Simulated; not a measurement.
Levels about the gap of amorphous Nb$_{16}$O$_{40}$H$_{2}$ (58 atoms in a cell of 878 Å³, 4.02 g/cm³; zone centre alone, so wide bands show as single levels with stretches between that a denser mesh fills), at the geometry that PBE relaxed, where it gives 0.1 GPa on a denser mesh. The participation number counts the atoms over which a state spreads; weights are charges in smoothed Voronoi cells. The levels come from a single point, so bond lengths are those of that geometry. Method of the levels: r2SCAN, scalar-relativistic without spin-orbit coupling. Sampling: the zone centre alone; Fermi-Dirac width 0.01 eV; collinear spin, started from moments on atoms (the moments died out). The usual formal charges leave 2 electrons over, so the level spacing at the Fermi energy parts defect or band states and needn't be the band gap. The spacing is far above the smearing width, but the zone centre alone doesn't show the bands' dispersion, so it is a value of this cell and mesh.

It comes from a melt-quench run on a machine-learned potential (CHGNet), relaxed afterwards by DFT. O atoms were pushed apart under 1.9 Å during the dynamics, to hinder bonds among them. The hot cell started wider than the set density and was brought back towards it in steps. It is the lowest in DFT energy of 2 quenches. It is a model cell: composition and starting density were chosen by hand, and all elements were melted together. No dispersion term was used. Its density started from a set value of 4.25 and ended at 4.02 g/cm³. Cooling (nominally 350 K/ps over its main leg) ran many orders faster than in experiment, which tends to leave more defects and strain. A cell of this size samples the disorder only roughly. The volume was free in the relaxation, at fixed shape. Stress components on the final sampling reach 0.9 GPa. On a 2×2×2 Γ-centred mesh force components of up to 0.35 eV/Å stay, since the relaxation ran on the zone centre alone.

```tsv
E - E(highest filled), eV	filling	spin	participation number	largest on	weight O	weight Nb	weight H
-2.98	filled	dn	18.6	O, 2 neighbours	0.95	0.04	0.01
-2.94	filled	up	18.0	O, 2 neighbours	0.93	0.06	0.01
-2.94	filled	dn	18.0	O, 2 neighbours	0.93	0.06	0.01
-2.80	filled	up	12.3	O, 2 neighbours	0.95	0.04	0.01
-2.80	filled	dn	12.3	O, 2 neighbours	0.95	0.04	0.01
0.00	filled	up	11.2	Nb, 5 neighbours	0.30	0.70	0.00
0.00	filled	dn	11.3	Nb, 5 neighbours	0.30	0.70	0.00
0.56	empty	up	19.2	Nb, 6 neighbours	0.29	0.71	0.00
0.56	empty	dn	19.1	Nb, 6 neighbours	0.29	0.71	0.00
0.70	empty	dn	19.6	Nb, 6 neighbours	0.31	0.69	0.00
0.70	empty	up	19.6	Nb, 6 neighbours	0.31	0.69	0.00
0.75	empty	dn	13.5	Nb, 6 neighbours	0.30	0.70	0.00
0.75	empty	up	13.6	Nb, 6 neighbours	0.30	0.70	0.00
0.88	empty	dn	17.4	Nb, 6 neighbours	0.30	0.70	0.00
```

Most localised among these is the filled level at -0.00 eV, though it still spreads over many atoms. Its largest share is on a Nb atom, which has 5 neighbours (O 1.81 Å, O 1.90 Å, O 2.02 Å, O 2.15 Å, O 2.24 Å).
